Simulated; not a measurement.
A periodic model of amorphous Si26O36C8:

```
C4O18Si13
1.0
   10.09202     0.00000     0.00000
    0.00000    10.09202     0.00000
    0.00000     0.00000    10.09202
Si O C
26 36 8
Cartesian
  4.31443   5.38756   5.74125
  3.84649   7.60787   9.15178
  7.16386   1.16496   3.93182
  1.04485   2.69263   4.33033
  8.43174   4.54426   9.39087
  0.71827   1.16097   1.67902
  7.10395   6.04153   5.24298
  1.06200   8.20146   2.98125
  6.91345   6.89258   8.84630
  8.50110   4.05101   3.44802
  2.04046   1.15405   9.01137
  2.99523   9.76092   7.15951
  7.65598   9.12779   6.02147
  3.97508   8.72242   1.97875
  3.12723   4.13914   3.23948
  0.98694   6.20461   9.64705
  2.13003   3.55684   7.11155
  0.55763   8.21079   5.92184
  9.92263   5.21397   5.98380
  4.71744   8.37538   5.13061
  0.50417   5.24840   2.24643
  9.13616   1.35226   9.86586
  6.90882   8.40079   3.01697
  4.86477   3.82814   0.73384
  4.53568   1.62694   2.82143
  9.11529   8.47074   0.89174
  1.37628   5.38807   0.90365
  7.23855  10.01779   2.84552
  3.97309   0.19515   2.34214
  7.74868   0.54248   5.31717
  0.81632   8.85031   4.42757
  3.82714   8.51967   0.39862
  0.28470   6.79377   2.81930
  2.64429   8.04918   2.66179
  1.61374   8.83120   6.95097
  0.71715   6.60071   5.79051
  5.26719   6.74701   9.14011
  9.99358   7.39326   0.01976
  3.40814   4.55723   6.78709
  3.93974   6.98358   5.56726
  0.25583   9.24462   1.86863
  7.98858   7.77703   1.90988
  0.57758   1.43795   3.37931
  1.84648   2.55352   5.76794
  4.21975   4.75580   4.26038
  3.72870   4.52936   1.75599
  6.19074   0.59577   7.80047
  5.88925   5.38901   6.14767
  5.36933   8.02890   2.49413
  9.09824   4.55096   1.97628
  3.25657   2.47730   3.36224
  0.36527   1.13506   8.86518
  2.43867   6.75310   9.07859
  5.21911   2.39745   1.54977
  8.44806   2.83616   9.45950
  2.52327   2.65174   8.41866
  4.00006   8.62865   7.90753
  7.92349   2.51366   3.41969
  9.16022   8.64077   6.41079
  8.38066   5.72209   6.19688
  7.32054   5.10788   3.88741
  5.57729   1.51505   4.07140
  7.40071   9.00207   9.00142
  0.00500   5.09331   8.56134
  0.55642   4.44426   7.45951
  6.88496   9.68500   7.78048
  6.79032   7.87596   4.85510
  1.33719   4.30296   3.49042
  8.28934   9.65242   9.80726
 10.06466   4.17537   4.47480
```

Methods: PBE, scalar-relativistic without spin-orbit coupling; r2SCAN, scalar-relativistic without spin-orbit coupling; HSE06, scalar-relativistic without spin-orbit coupling. Neutral PBE cell, which sets geometry, pressure and energy: sampling: a 2×2×2 Γ-centred mesh; Fermi-Dirac width 0.02 eV; no spin polarisation. Exact exchange is cut at the faces of this 10 Å cell, which leaves hybrid gaps a finite-size error.

It comes from a melt-quench run on a machine-learned potential (CHGNet), relaxed afterwards by DFT. O atoms were pushed apart under 1.9 Å during the dynamics, to hinder bonds among them. The hot cell started wider than the set density and was brought back towards it in steps. It is the lowest in DFT energy of 2 quenches. It is a model cell: composition and starting density were chosen by hand, and all elements were melted together. No dispersion term was used. A short ab initio anneal came between quench and relaxation. The quench was far faster than any real one, so the model tends to hold more defects than a real film. Values belong to this one cell and scatter from quench to quench. The volume was free in the relaxation, at fixed shape.

### Question
Give the pressure, the energy against reference phases and the spacing of the highest filled and lowest empty levels.

### Answer

| Item | Result |
|---|---|
| Pressure on a 2×2×2 Γ-centred mesh | 0.02 GPa |
| Largest force and stress component on that mesh (the relaxation ran on the zone centre alone) | 0.20 eV/Å and 1.8 GPa |
| Energy relative to alpha cristobalite + 6H silicon carbide (lowest mix at this level among the phases computed, not always the ambient ones) | 0.445 eV/atom |
| Gap on a 2×2×2 Γ-centred mesh (PBE) | 0.41 eV |
| Gap at the zone centre (PBE) | 0.60 eV |
| Level spacing at the Fermi energy at the zone centre (r2SCAN, a state with unpaired spins) | 0.67 eV |
| Level spacing at the Fermi energy at the zone centre (HSE06, a state with unpaired spins) | 1.08 eV |
| Distance between the nearest levels spread over more than a fifth of the atoms or a third of the atoms of their main element (six at least) (PBE, zone centre) | 0.60 eV |

### Question
At PBE and the zone centre, how localised are the states just below and above the Fermi level (participation number: the atoms over which a state spreads)?

### Answer
The highest filled state is spread over 11.4 atoms' worth, largest on Si12, with weights by element (charge in smoothed Voronoi cells) Si 0.68, O 0.20, C 0.12. The lowest empty state is spread over 9.6 atoms' worth, largest on C65, with weights by element (charge in smoothed Voronoi cells) C 0.47, Si 0.36, O 0.18.

Neighbours within Si-Si 2.60 Å, Si-O 1.92 Å, Si-C 2.19 Å, O-O 1.58 Å, O-C 1.70 Å, C-C 1.78 Å count as bonded. Two cations that share two anions don't count as bonded, nor two that share one unless they lie closer than Si-Si 2.38 Å, Si-C 2.00 Å, C-C 1.63 Å.

Added carriers, by PBE, scalar-relativistic without spin-orbit coupling on the zone centre alone. Charged cells keep the cell fixed and stand in a uniform background, with no image correction, at a width of 0.01 eV; where the count is odd the moment is locked at 1 μB, unless the neutral cell bore moments. Each starts from the undistorted neutral geometry alone. PBE's self-interaction favours spread-out carriers, so it can miss traps that a hybrid finds.

### Question
What happens at PBE when the cell takes an extra electron and the atoms relax?

### Answer
Relaxation lowers the charged cell by 0.29 eV. The largest moves are Si9 0.20 Å, O48 0.09 Å, C65 0.07 Å, O39 0.07 Å. The level that holds the added charge spreads over 11.5 atoms' worth, most on C65 (weight 0.17): a partly localised carrier. No bond crosses its cut-off with a change of over 0.15 Å. Made neutral again at that geometry, the cell lies +0.23 eV from the neutral start (a closed shell was imposed there, with levels 0.31 eV apart, so this is an upper bound).

### Question
What happens at PBE when the cell takes a hole and the atoms relax?

### Answer
Relaxation lowers the charged cell by 0.22 eV. The largest moves are Si12 0.26 Å, O43 0.21 Å, Si6 0.16 Å, Si11 0.16 Å. The level that was emptied spreads over 10.4 atoms' worth, most on Si12 (weight 0.22): a partly localised carrier. No bond crosses its cut-off with a change of over 0.15 Å. Made neutral again at that geometry, the cell lies +0.31 eV from the neutral start (a closed shell was imposed there, with levels 0.23 eV apart, so this is an upper bound).

A PBE run started with 1 μB on atoms that lack a bond or may hold spare charge lost its moments; other starts weren't tried.
